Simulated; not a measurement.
Band offset of GaP/GaP0.25As0.75 (0001) on GaP by the potential line-up, from a (0001) superlattice of 6 layers of GaP and 6 of GaP0.25As0.75 (both in the wurtzite type), in-plane lattice that of GaP; the cell holds Ga48P30As18 (GaP held in this type, which need not be the stable form; the alloy is one fixed pattern in a 16-atom cell, repeated, and so ordered). Offsets are the edge of GaP0.25As0.75 less that of GaP.

Levels used, each named beside its values: PBE (plane waves to 420 eV, PAW); HSE06 (plane waves to 420 eV, PAW). Geometries and values that name no level are of the first. No spin–orbit coupling; PBE gaps are too small against experiment. Its k-point mesh 5×5×1, Fermi–Dirac width 0.01 eV. HSE06 ran on meshes of its own (6×6×3, 3×3×3); its edges and gaps are taken over the mesh and over extra points off it, mostly where PBE has its edges.

| quantity (eV) | GaP | GaP0.25As0.75 |
|---|---|---|
| valence edge over the bulk's mean potential (HSE06) | 3.036 | 2.229 |
| conduction edge over the same (HSE06) | 5.113 | 3.717 |

In the superlattice the mean electrostatic potential energy in GaP0.25As0.75 lies +1.332 eV against that in GaP (PBE).

Work out the offsets.

Valence: 2.229 − (3.036) + (+1.332) = +0.525 eV. Conduction: 3.717 − (5.113) + (+1.332) = -0.064 eV.
